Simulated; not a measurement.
We consider SiOs (Pm-3m, No. 221, 2 atoms in the cell; start mp-10015; a measured phase of this formula has another space group), described by PBEsol (plane waves, PAW).

Numerical settings: plane-wave cutoff 520 eV, 18×18×18 k mesh, Fermi–Dirac smearing 0.05 eV, no spin polarisation, scalar-relativistic PAW data made under PBE.

Cell (relaxed at this level):

OsSi is modelled in the cubic space group Pm-3m (No. 221), the CsCl type structure, Pearson symbol cP2. Lattice parameters: a = b = c = 2.9342 Å, α = β = γ = 90.00°. Si on 1b has 8 Os at 2.541 Å and 6 Si at 2.934 Å. Os on 1a sees 8 Si at 2.541 Å and 6 Os at 2.934 Å. (Neighbours: up to the widest gap in distance over summed covalent radii, below 1.35, at either atom; cation-cation and far metal-metal contacts left out.)

Q: Estimate the bulk modulus that the calculation returns.

A: 
- bulk modulus = 313 GPa

Note: the run has no spin polarisation, so it can have missed a magnetic state; the bulk modulus is −V dP/dV from two relaxed cells at ±2 % in volume; the relaxation could not lower the start's symmetry, so the cell can be a saddle point above a distorted one.

Spin–orbit coupling is not included; it can open a gap where bands touch, and shift volumes and moduli.

Static lattice: no zero-point or thermal effects.

A start named mp-… is a Materials Project structure, which need not be a measured phase.

The program is an electronic-structure code.
